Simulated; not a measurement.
## ZnS: response to strain

The reference is ZnS in the zinc blende structure (space group F-43m, No. 216; a = 5.3569 Å). Axes: x, y, z lie along the cube axes.

Strains are applied to the cell and any free atomic positions relax.

All numbers come from Kohn–Sham DFT with the PBEsol functional, run with PAW and 420 eV plane waves, spin-orbit coupling left out, earlier PAW set.

Candidates:
(a) uniaxial strain ε_yy = +2.46 %
(b) uniaxial strain ε_zz = +0.65 %
(c) isotropic strain −1.06 %

Notes on the quantities. energy relative to the base: free energy F.

Task: Order them by energy relative to the base, highest first.

Result: (c) isotropic strain −1.06 % (+4.9 meV/atom), (a) uniaxial strain ε_yy = +2.46 % (+3.8 meV/atom), (b) uniaxial strain ε_zz = +0.65 % (+0.3 meV/atom)

No phonon test of stability was made.
